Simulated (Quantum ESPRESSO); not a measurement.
# A self-consistent single point of BaMg6Mo (P4/mmm, 8 atoms in the cell) with Quantum ESPRESSO

Computed with PBEsol, GBRV 1.5 ultrasoft (PBESOL) pseudopotentials (plane waves; Quantum ESPRESSO).

This input was run:

```fortran
&control
   calculation = 'scf'
   prefix = 'pwscf'
   outdir = './work'
   pseudo_dir = './'
   tprnfor = .true.
   tstress = .true.
/
&system
   ibrav = 0
   nat = 8
   ntyp = 3
   ecutwfc = 40
   ecutrho = 320
   occupations = 'smearing'
   smearing = 'fd'
   degauss = 0.0036749
/
&electrons
   conv_thr = 1.0e-11
/
ATOMIC_SPECIES
Ba   137.3270  ba_pbesol_v1.uspp.F.UPF
Mg    24.3050  mg_pbesol_v1.4.uspp.F.UPF
Mo    95.9500  mo_pbesol_v1.uspp.F.UPF
ATOMIC_POSITIONS crystal
Ba    0.00000000    0.00000000    0.50000000
Mg    0.00000000    0.50000000    0.50000000
Mg    0.50000000    0.00000000    0.50000000
Mg    0.71015000    0.28985000    0.00000000
Mg    0.28985000    0.71015000    0.00000000
Mg    0.71015000    0.71015000    0.00000000
Mg    0.28985000    0.28985000    0.00000000
Mo    0.50000000    0.50000000    0.50000000
K_POINTS automatic
3 3 5  0 0 0
CELL_PARAMETERS angstrom
   6.77814000     0.00000000     0.00000000
   0.00000000     6.77814000     0.00000000
   0.00000000     0.00000000     4.29517000
```

Output, abridged:

```
     Message from routine setup:
     using ibrav=0 with symmetry is DISCOURAGED, use correct ibrav instead
     G-vector sticks info
     --------------------
     sticks:   dense  smooth     PW     G-vecs:    dense   smooth      PW
     Sum        4189    2085    593               128835    45541    6793

     bravais-lattice index     =            0
     lattice parameter (alat)  =      12.8088  a.u.
     unit-cell volume          =    1331.6743 (a.u.)^3
     number of atoms/cell      =            8
     number of atomic types    =            3
     number of electrons       =        84.00
     number of Kohn-Sham states=           50
     kinetic-energy cutoff     =      40.0000  Ry
     charge density cutoff     =     320.0000  Ry
     scf convergence threshold =      1.0E-11
     mixing beta               =       0.7000
     number of iterations used =            8  plain     mixing
     Exchange-correlation= SLA  PW   PSX  PSC
                           (   1   4  10   8   0   0   0)

     crystal axes: (cart. coord. in units of alat)
               a(1) = (   1.000000   0.000000   0.000000 )
               a(2) = (   0.000000   1.000000   0.000000 )
               a(3) = (   0.000000   0.000000   0.633680 )

     reciprocal axes: (cart. coord. in units 2 pi/alat)
               b(1) = (  1.000000  0.000000  0.000000 )
               b(2) = (  0.000000  1.000000  0.000000 )
               b(3) = (  0.000000  0.000000  1.578084 )

     ./ba_pbesol_v1.uspp.F.UPF
     Pseudo is Ultrasoft + core correction, Zval = 10.0
     Using radial grid of  907 points,  7 beta functions with:
     Q(r) pseudized with  6 coefficients,  rinner =    1.700   1.700   1.700
                                                       1.700   1.700   1.700
                                                       1.700

     ./mg_pbesol_v1.4.uspp.F.UPF
     Pseudo is Ultrasoft, Zval = 10.0
   [... lines left out ...]
         7        Mg     tau(   7) = (   0.2898500   0.2898500   0.0000000  )
         8        Mo     tau(   8) = (   0.5000000   0.5000000   0.3168399  )

     number of k points=     9  Fermi-Dirac smearing, width (Ry)=  0.0037
                       cart. coord. in units 2pi/alat
        k(    1) = (   0.0000000   0.0000000   0.0000000), wk =   0.0444444
        k(    2) = (   0.0000000   0.0000000   0.3156168), wk =   0.0888889
        k(    3) = (   0.0000000   0.0000000   0.6312337), wk =   0.0888889
        k(    4) = (   0.0000000   0.3333333   0.0000000), wk =   0.1777778
        k(    5) = (   0.0000000   0.3333333   0.3156168), wk =   0.3555556
        k(    6) = (   0.0000000   0.3333333   0.6312337), wk =   0.3555556
        k(    7) = (   0.3333333   0.3333333   0.0000000), wk =   0.1777778
        k(    8) = (   0.3333333   0.3333333   0.3156168), wk =   0.3555556
        k(    9) = (   0.3333333   0.3333333   0.6312337), wk =   0.3555556

     Dense  grid:   128835 G-vectors     FFT dimensions: (  75,  75,  48)

     Smooth grid:    45541 G-vectors     FFT dimensions: (  54,  54,  36)

     Initial potential from superposition of free atoms

     starting charge      82.1839, renormalised to      84.0000

     negative rho (up, down):  9.845E-02 0.000E+00
     Self-consistent Calculation

     iteration #  1     ecut=    40.00 Ry     beta= 0.70
     Davidson diagonalization with overlap
     ethr =  1.00E-02,  avg # of iterations =  6.2

     Threshold (ethr) on eigenvalues was too large:
     Diagonalizing with lowered threshold

     Davidson diagonalization with overlap
     ethr =  9.06E-04,  avg # of iterations =  2.0

     negative rho (up, down):  8.778E-02 0.000E+00

     total energy              =    -959.85932981 Ry
     estimated scf accuracy    <       0.70311374 Ry

     iteration #  2     ecut=    40.00 Ry     beta= 0.70
     Davidson diagonalization with overlap
     ethr =  8.37E-04,  avg # of iterations =  3.0

     negative rho (up, down):  8.667E-02 0.000E+00

     total energy              =    -959.37542248 Ry
     estimated scf accuracy    <       3.16979187 Ry

     iteration #  3     ecut=    40.00 Ry     beta= 0.70
     Davidson diagonalization with overlap
     ethr =  8.37E-04,  avg # of iterations =  4.3

     negative rho (up, down):  8.545E-02 0.000E+00

     total energy              =    -959.73088489 Ry
     estimated scf accuracy    <       5.16265105 Ry

   [... 9 blocks of this kind left out ...]

     iteration # 13     ecut=    40.00 Ry     beta= 0.70
     Davidson diagonalization with overlap
     ethr =  4.13E-13,  avg # of iterations =  3.0

     negative rho (up, down):  8.627E-02 0.000E+00

     total energy              =    -960.05033632 Ry
     estimated scf accuracy    <          3.2E-11 Ry

     iteration # 14     ecut=    40.00 Ry     beta= 0.70
     Davidson diagonalization with overlap
     ethr =  1.00E-13,  avg # of iterations =  1.0

     negative rho (up, down):  8.627E-02 0.000E+00
     End of self-consistent calculation

          k = 0.0000 0.0000 0.0000 (  5637 PWs)   bands (ev):

   -68.5473 -68.5473 -68.0362 -68.0337 -68.0337 -68.0313 -53.2170 -35.5534
   -35.5534 -35.5183 -35.5181 -35.4502 -35.4502 -35.0397 -35.0294 -35.0294
   -35.0165 -35.0074 -34.9938 -34.9938 -34.9838 -34.9780 -34.9747 -34.9747
   -34.9717 -27.3388 -27.3388 -27.2479 -20.7745  -6.1934  -6.1934  -5.8321
     0.9602   3.4109   4.4745   4.6122   4.6122   5.6172   6.3761   6.7132
     6.7132   7.4410   7.7780   7.7780   8.3154   8.5101   8.6277   9.7043
     9.7043  10.0580

          k = 0.0000 0.0000 0.3156 (  5692 PWs)   bands (ev):

   -68.5473 -68.5473 -68.0362 -68.0337 -68.0337 -68.0313 -53.2170 -35.5534
   -35.5534 -35.5183 -35.5183 -35.4502 -35.4502 -35.0396 -35.0294 -35.0294
   -35.0167 -35.0074 -34.9938 -34.9938 -34.9838 -34.9780 -34.9749 -34.9749
   -34.9719 -27.3385 -27.3385 -27.2506 -20.7660  -6.1724  -6.1724  -5.9853
     1.3305   3.7102   4.6514   4.6514   4.8242   5.8007   5.9977   6.6286
     6.6286   7.3667   7.4694   7.4694   7.8994   8.4818   8.5934   8.6137
     9.3864   9.3864

   [... 7 blocks of this kind left out ...]

     the Fermi energy is     6.9520 ev

!    total energy              =    -960.05033632 Ry
     estimated scf accuracy    <          1.9E-13 Ry
     smearing contrib. (-TS)   =      -0.00383498 Ry
     internal energy E=F+TS    =    -960.04650134 Ry

     The total energy is F=E-TS. E is the sum of the following terms:
     one-electron contribution =    -723.45129112 Ry
     hartree contribution      =     357.06347476 Ry
     xc contribution           =    -146.30179244 Ry
     ewald contribution        =    -447.35689254 Ry

     convergence has been achieved in  14 iterations

     negative rho (up, down):  8.627E-02 0.000E+00

     Forces acting on atoms (cartesian axes, Ry/au):

     atom    1 type  1   force =     0.00000000    0.00000000    0.00000000
     atom    2 type  2   force =     0.00000000    0.00000000    0.00000000
     atom    3 type  2   force =     0.00000000    0.00000000    0.00000000
     atom    4 type  2   force =    -0.00048429    0.00048429    0.00000000
     atom    5 type  2   force =     0.00048429   -0.00048429    0.00000000
     atom    6 type  2   force =    -0.00048429   -0.00048429    0.00000000
     atom    7 type  2   force =     0.00048429    0.00048429    0.00000000
     atom    8 type  3   force =     0.00000000    0.00000000    0.00000000

     Total force =     0.001370     Total SCF correction =     0.000001

     negative rho (up, down):  8.627E-02 0.000E+00
          total   stress  (Ry/bohr**3)                   (kbar)     P=      -13.86
  -0.00007859   0.00000000   0.00000000          -11.56        0.00        0.00
   0.00000000  -0.00007859   0.00000000            0.00      -11.56        0.00
   0.00000000   0.00000000  -0.00012541            0.00        0.00      -18.45

   JOB DONE.
```

The run converged in 14 iterations.

The starting cell comes from a database of computed structures (which also holds hypothetical and non-ambient phases and stackings), without a prior relaxation at this level. Spin polarisation is off.

Cost on one core of a shared machine: roughly 2 min.
